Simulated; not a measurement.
Step 7 of a relaxation of a melt-quenched model of amorphous Si28O39 on polar orthorhombic HfO2 (001). It is a model cell: composition and starting density were chosen by hand.

```xyz
179
Lattice="10.5877 0.0000 0.0000 0.0000 10.1382 0.0000 0.0000 0.0000 22.4189" Properties=species:S:1:pos:R:3 pbc="T T T"
Hf     2.8146     3.5854     1.5120
Hf     0.0816     1.2407     1.5429
Hf     2.8095     8.6728     1.4963
Hf     0.0647     6.4293     1.4746
Hf     8.0185     3.5343     1.4824
Hf     5.3129     1.2713     1.5187
Hf     8.0815     8.7335     1.6276
Hf     5.3014     6.3438     1.4892
Hf     5.0225     3.6843     4.0778
Hf     2.3929     1.3134     4.1375
Hf     5.0411     8.7520     3.9933
Hf     2.3950     6.3770     4.0448
Hf    10.3674     3.6547     4.0184
Hf     7.6445     1.3344     4.1266
Hf    10.3342     8.7778     4.0219
Hf     7.6880     6.3466     4.0586
Hf     2.7782     3.7417     6.6338
Hf     0.0838     1.3354     6.6778
Hf     2.8570     8.8247     6.5695
Hf     0.1084     6.3984     6.5200
Hf     8.1496     3.7362     6.6945
Hf     5.4357     1.3017     6.6711
Hf     8.0607     8.7786     6.5699
Hf     5.4549     6.4259     6.6102
Hf     5.1976     3.6261     9.1635
Hf     2.4886     1.4208     9.1299
Hf     5.1650     8.8048     9.2217
Hf     2.4704     6.4920     9.0489
Hf    10.6066     3.8671     9.3294
Hf     7.8896     1.3537     9.2348
Hf    10.4038     8.7413     8.9635
Hf     7.8133     6.3967     9.2028
O      1.2981     2.5128     0.2044
O      3.7515     2.0048     0.2121
O      1.2310     7.5247     0.0849
O      3.7053     7.1475     0.2747
O      6.5900     2.4828     0.1430
O      9.0413     1.9264     0.2937
O      6.4915     7.5576     0.0805
O      8.9893     7.2573     0.4100
O      4.4817     4.5856     1.1369
O      1.8510     0.1488     0.6358
O      4.5240     9.6241     1.2532
O      1.8142     5.2397     0.7166
O      9.5545     4.6245     0.3298
O      7.1193     0.1869     0.8142
O      9.8573     9.5998     1.3499
O      7.1010     5.2977     0.8486
O      1.3367     2.6599     2.7912
O      3.9593     2.2283     2.8156
O      1.2964     7.7225     2.6822
O      3.9480     7.2924     2.8056
O      6.5925     2.6929     2.7593
O      9.2702     2.2854     2.7723
O      6.6073     7.7175     2.7519
O      9.2801     7.3051     2.8600
O      3.2053     4.5963     3.4886
O      0.6345     0.3737     3.4437
O      3.1601     9.6586     3.5082
O      0.6326     5.3286     3.2043
O      8.5983     4.6648     3.1945
O      5.9206     0.3540     3.4081
O      8.4623     9.6925     3.5605
O      5.9142     5.3870     3.4382
O      1.1394     2.7187     5.3979
O      3.7825     2.3325     5.3961
O      1.1500     7.7550     5.2494
O      3.8317     7.3716     5.3304
O      6.4184     2.6848     5.3698
O      9.1012     2.3250     5.3803
O      6.4501     7.7697     5.2902
O      9.0827     7.3934     5.3400
O      4.5451     4.6956     5.9864
O      1.8892     0.3780     6.0178
O      4.5927     9.7790     5.8473
O      1.8897     5.4081     5.8644
O      9.8147     4.7373     5.7546
O      7.1865     0.3643     5.9512
O      9.8951     9.7492     5.9177
O      7.1908     5.3798     5.9238
O      1.3739     2.7936     7.9825
O      4.0347     2.3791     7.9151
O      1.3909     7.8538     7.8063
O      3.9897     7.3994     7.8817
O      6.6847     2.7634     7.9621
O      9.3664     2.3338     7.9886
O      6.6590     7.7914     7.8230
O      9.3339     7.3834     7.8439
O      3.3915     4.7350     8.5996
O      0.7285     0.4023     8.6229
O      3.4809     9.8879     8.3173
O      0.7807     5.4593     8.2854
O      8.8333     4.7965     8.3517
O      6.1235     0.3621     8.5062
O      8.7455     9.8789     8.2958
O      6.0648     5.3816     8.5501
O      1.6567     2.9333    10.6185
O      4.0935     2.0165    10.4437
O      2.7433     7.7469    12.5020
O      3.9807     7.1605    10.3556
O      6.5281     3.0835    10.6229
O      9.0670     2.9307    10.5052
O      6.6970     7.9298    10.2912
O      9.1468     7.9429    10.3751
O      5.2364     7.0700    12.7638
O      2.6037    -0.0331    10.8038
O      5.1120     9.7687    11.0760
O      3.2585     5.1594    11.7740
O      0.7488     5.1571    10.8559
O      8.0231     0.1786    10.8682
O      1.2138     8.0087    10.3755
O      7.9187     5.3333    10.8945
Si     1.8748     8.8043    11.6242
Si     2.4792     2.8388    17.3722
Si     7.6468     1.2979    22.1118
Si     1.1378     1.0465    19.2582
Si     3.8796     6.7156    11.9522
Si     7.8712     3.7670    11.3314
Si     9.2760     4.6415    21.0935
Si     4.0066     0.7254    11.4535
Si     2.1814     0.3613    13.7821
Si     7.0095     5.7544    15.8979
Si     2.3697     6.4049    22.0761
Si     3.9171     5.7600    16.5983
Si     0.9398     3.0418    14.6142
Si     4.8578     0.9053    17.4190
Si     7.2655     0.4310    19.0767
Si     2.4716     6.5049    19.0511
Si     3.1009     8.7766    16.2422
Si     8.3406     8.2619    17.2994
Si     1.8019     4.2320    11.7113
Si     7.8897     8.7190    11.1278
Si     7.6658     6.4838    22.2202
Si     8.3066     3.1360    14.4889
Si     6.4829     7.8270    13.5966
Si     0.6088     4.5072    18.8391
Si     0.7373     8.5295    18.1674
Si     2.3420     1.3782    22.0426
Si     9.2325     2.6281    19.1502
Si     7.0880     0.2009    15.2886
O      1.1359     9.6452    12.7976
O     10.5516     1.9996    19.8697
O      1.5107     3.8316    13.2672
O      8.2529     1.5828    18.4032
O      2.0177     3.6720    18.7367
O      7.9354     3.5305    12.9300
O      2.6084     5.8852    20.5862
O      7.7758     6.7632    16.9692
O      6.2212     9.3089    14.2961
O      3.8244     7.3771    15.9265
O      4.0314     2.3240    17.2969
O      8.4845     3.3607    20.4279
O      7.6930     4.2879    15.4963
O      7.0149     6.6400    14.5325
O      2.2750     0.9983    20.4748
O      7.8374     1.5525    14.6680
O      7.5845     0.5529    20.6955
O      0.1183     4.8514    20.3827
O      7.6013     9.0637    18.5617
O      5.5692     5.4266    16.4918
O      5.7092     0.8470    18.8366
O      7.7590     8.2038    12.6385
O      9.8724     7.9341    17.7304
O      0.2796     9.8420    19.0207
O      5.9817     0.8879    16.2520
O      2.9507     9.6099    14.8519
O      1.6998     1.4212    17.7991
O      8.1707     9.3555    16.0558
O      3.4593     1.0476    12.9445
O      3.8480     6.2770    18.2886
O      1.1942     1.4590    14.3879
O      1.1217     5.9164    18.2350
O      1.5553     8.6672    16.7767
O      3.9339     9.7168    17.3059
O      8.1697     5.8473    20.8230
O      1.7148     3.3846    16.0072
O      1.8691     7.9994    19.2667
O      9.9244     3.2588    14.7081
O      9.8846     3.7755    18.1539
```

These are PBE, scalar-relativistic without spin-orbit coupling (plane waves to 420 eV, PAW) values and carry that method's errors. Sampling: the zone centre alone; Fermi-Dirac width 0.05 eV; no spin polarisation.

### Question
What forces act on the atoms?

### Answer

| atom | Fx | Fy | Fz |
|---|---|---|---|
| Hf1 | -0.04 | 0.04 | 0.18 |
| Hf2 | 0.01 | -0.06 | 0.19 |
| Hf3 | -0.10 | 0.16 | 0.19 |
| Hf4 | -0.07 | 0.06 | 0.19 |
| Hf5 | 0.07 | 0.15 | 0.37 |
| Hf6 | 0.06 | -0.09 | 0.19 |
| Hf7 | 0.09 | -0.08 | 0.26 |
| Hf8 | 0.15 | -0.12 | 0.20 |
| Hf9 | -0.02 | 0.06 | 0.13 |
| Hf10 | 0.05 | -0.06 | 0.08 |
| Hf11 | -0.07 | -0.03 | 0.03 |
| Hf12 | 0.01 | 0.01 | 0.06 |
| Hf13 | -0.09 | 0.05 | 0.22 |
| Hf14 | 0.05 | -0.03 | 0.09 |
| Hf15 | -0.13 | 0.00 | 0.03 |
| Hf16 | 0.05 | -0.01 | 0.03 |
| Hf17 | 0.07 | 0.03 | 0.02 |
| Hf18 | -0.02 | -0.02 | -0.02 |
| Hf19 | 0.03 | -0.04 | -0.04 |
| Hf20 | -0.03 | 0.01 | -0.01 |
| Hf21 | 0.02 | 0.03 | 0.02 |
| Hf22 | -0.02 | -0.02 | 0.02 |
| Hf23 | -0.03 | -0.07 | -0.06 |
| Hf24 | -0.05 | 0.00 | 0.06 |
| Hf25 | -0.03 | 0.02 | -0.01 |
| Hf26 | 0.07 | 0.01 | 0.01 |
| Hf27 | 0.00 | -0.05 | -0.08 |
| Hf28 | -0.09 | -0.15 | 0.02 |
| Hf29 | -0.08 | -0.09 | -0.10 |
| Hf30 | -0.06 | 0.01 | 0.06 |
| Hf31 | 0.02 | 0.07 | 0.05 |
| Hf32 | -0.03 | 0.01 | -0.12 |
| O33 | -0.03 | -0.03 | -0.07 |
| O34 | -0.07 | -0.01 | -0.11 |
| O35 | 0.01 | 0.00 | -0.06 |
| O36 | 0.01 | -0.03 | -0.08 |
| O37 | 0.00 | -0.02 | -0.05 |
| O38 | -0.03 | -0.05 | -0.09 |
| O39 | -0.02 | -0.03 | -0.08 |
| O40 | -0.03 | -0.03 | -0.09 |
| O41 | -0.06 | 0.00 | -0.07 |
| O42 | -0.01 | 0.02 | -0.10 |
| O43 | -0.04 | 0.01 | -0.06 |
| O44 | 0.00 | 0.00 | -0.09 |
| O45 | 0.04 | -0.03 | -0.20 |
| O46 | -0.01 | 0.08 | -0.05 |
| O47 | 0.02 | 0.06 | -0.06 |
| O48 | 0.04 | 0.10 | -0.12 |
| O49 | -0.06 | 0.03 | -0.07 |
| O50 | -0.01 | 0.02 | -0.05 |
| O51 | -0.02 | -0.01 | -0.08 |
| O52 | -0.05 | 0.01 | -0.09 |
| O53 | 0.05 | 0.03 | -0.09 |
| O54 | 0.04 | 0.00 | -0.04 |
| O55 | 0.02 | -0.03 | -0.07 |
| O56 | 0.04 | 0.01 | -0.07 |
| O57 | 0.02 | -0.06 | -0.06 |
| O58 | -0.04 | -0.01 | -0.04 |
| O59 | 0.01 | -0.04 | -0.03 |
| O60 | -0.01 | 0.02 | -0.06 |
| O61 | 0.00 | -0.04 | -0.06 |
| O62 | -0.04 | 0.02 | -0.05 |
| O63 | 0.03 | -0.06 | -0.03 |
| O64 | -0.01 | 0.00 | -0.05 |
| O65 | -0.03 | -0.01 | -0.05 |
| O66 | 0.01 | 0.01 | -0.05 |
| O67 | 0.00 | 0.00 | -0.01 |
| O68 | 0.00 | -0.01 | 0.01 |
| O69 | -0.01 | 0.04 | -0.04 |
| O70 | 0.02 | 0.01 | -0.01 |
| O71 | 0.01 | 0.01 | -0.04 |
| O72 | 0.01 | 0.00 | -0.04 |
| O73 | -0.05 | -0.06 | -0.05 |
| O74 | -0.02 | 0.04 | -0.03 |
| O75 | 0.01 | -0.01 | -0.02 |
| O76 | -0.01 | 0.01 | -0.03 |
| O77 | 0.00 | -0.02 | -0.05 |
| O78 | 0.00 | 0.00 | -0.05 |
| O79 | 0.01 | 0.02 | -0.03 |
| O80 | 0.02 | 0.02 | -0.02 |
| O81 | 0.06 | -0.01 | 0.00 |
| O82 | -0.02 | -0.01 | 0.02 |
| O83 | -0.01 | -0.02 | -0.02 |
| O84 | 0.07 | 0.08 | -0.01 |
| O85 | 0.03 | -0.05 | -0.02 |
| O86 | -0.01 | 0.00 | 0.00 |
| O87 | -0.02 | 0.00 | 0.01 |
| O88 | -0.03 | -0.07 | 0.03 |
| O89 | -0.05 | 0.05 | -0.03 |
| O90 | 0.01 | 0.03 | -0.03 |
| O91 | 0.01 | -0.01 | 0.04 |
| O92 | 0.06 | -0.01 | 0.06 |
| O93 | 0.04 | 0.01 | 0.01 |
| O94 | -0.02 | 0.04 | 0.01 |
| O95 | 0.00 | -0.02 | -0.01 |
| O96 | 0.00 | 0.06 | 0.06 |
| O97 | -0.07 | -0.12 | 0.05 |
| O98 | 0.00 | -0.02 | 0.02 |
| O99 | -0.04 | -0.02 | 0.10 |
| O100 | 0.13 | 0.04 | 0.05 |
| O101 | 0.05 | 0.00 | 0.05 |
| O102 | -0.04 | 0.02 | 0.01 |
| O103 | -0.03 | -0.01 | 0.08 |
| O104 | -0.03 | 0.01 | 0.07 |
| O105 | 0.04 | 0.05 | 0.11 |
| O106 | 0.02 | 0.00 | 0.05 |
| O107 | -0.07 | 0.09 | 0.10 |
| O108 | -0.08 | -0.19 | 0.17 |
| O109 | -0.03 | 0.09 | 0.05 |
| O110 | -0.01 | 0.03 | 0.03 |
| O111 | -0.04 | 0.05 | -0.01 |
| O112 | -0.05 | -0.01 | 0.09 |
| Si113 | -0.02 | -0.06 | -0.06 |
| Si114 | -0.24 | 0.00 | -0.48 |
| Si115 | 0.02 | -0.07 | 0.10 |
| Si116 | -0.23 | -0.21 | 0.50 |
| Si117 | 0.09 | 0.12 | -0.21 |
| Si118 | 0.05 | -0.02 | -0.16 |
| Si119 | -0.08 | 0.08 | 0.35 |
| Si120 | -0.02 | 0.02 | -0.13 |
| Si121 | -0.08 | 0.09 | -0.05 |
| Si122 | 0.12 | -0.14 | -0.04 |
| Si123 | -0.10 | -0.01 | 0.25 |
| Si124 | 0.00 | -0.11 | 0.26 |
| Si125 | -0.16 | -0.12 | -0.26 |
| Si126 | 0.15 | 0.00 | -0.05 |
| Si127 | 0.07 | 0.08 | 0.13 |
| Si128 | 0.07 | -0.17 | 0.08 |
| Si129 | -0.13 | 0.14 | -0.10 |
| Si130 | 0.02 | 0.02 | -0.08 |
| Si131 | 0.21 | -0.02 | -0.05 |
| Si132 | 0.05 | -0.02 | -0.19 |
| Si133 | 0.08 | -0.08 | 0.19 |
| Si134 | 0.08 | 0.25 | -0.03 |
| Si135 | 0.07 | -0.06 | -0.27 |
| Si136 | -0.03 | 0.27 | -0.20 |
| Si137 | -0.09 | 0.06 | 0.06 |
| Si138 | 0.07 | 0.14 | 0.20 |
| Si139 | 0.11 | 0.03 | -0.13 |
| Si140 | 0.00 | 0.09 | -0.19 |
| O141 | 0.01 | 0.01 | 0.01 |
| O142 | -0.03 | 0.06 | 0.08 |
| O143 | -0.09 | 0.10 | 0.00 |
| O144 | -0.02 | -0.02 | -0.04 |
| O145 | 0.18 | -0.15 | 0.02 |
| O146 | -0.02 | -0.02 | 0.09 |
| O147 | 0.13 | 0.04 | -0.03 |
| O148 | 0.01 | 0.12 | 0.09 |
| O149 | 0.00 | 0.00 | 0.12 |
| O150 | 0.04 | -0.11 | 0.04 |
| O151 | 0.02 | 0.00 | 0.04 |
| O152 | 0.00 | -0.03 | -0.06 |
| O153 | 0.03 | -0.08 | -0.01 |
| O154 | -0.06 | 0.09 | -0.01 |
| O155 | 0.04 | -0.04 | -0.13 |
| O156 | -0.04 | -0.15 | 0.05 |
| O157 | 0.01 | -0.04 | -0.17 |
| O158 | 0.05 | 0.01 | -0.04 |
| O159 | -0.05 | -0.07 | 0.00 |
| O160 | -0.16 | 0.04 | 0.02 |
| O161 | -0.08 | -0.04 | -0.01 |
| O162 | -0.02 | 0.01 | 0.10 |
| O163 | 0.04 | 0.00 | 0.04 |
| O164 | 0.11 | -0.01 | -0.07 |
| O165 | 0.02 | -0.03 | 0.04 |
| O166 | 0.07 | -0.06 | 0.09 |
| O167 | 0.14 | 0.09 | -0.29 |
| O168 | 0.03 | -0.10 | 0.08 |
| O169 | 0.08 | 0.02 | 0.02 |
| O170 | -0.04 | 0.15 | -0.06 |
| O171 | 0.09 | 0.00 | 0.03 |
| O172 | -0.05 | -0.03 | 0.00 |
| O173 | 0.04 | -0.09 | -0.02 |
| O174 | 0.06 | 0.01 | 0.07 |
| O175 | 0.01 | 0.02 | -0.07 |
| O176 | 0.01 | -0.07 | 0.15 |
| O177 | -0.09 | 0.14 | -0.07 |
| O178 | 0.08 | 0.01 | -0.02 |
| O179 | -0.05 | 0.05 | -0.14 |
(forces in eV/Å)
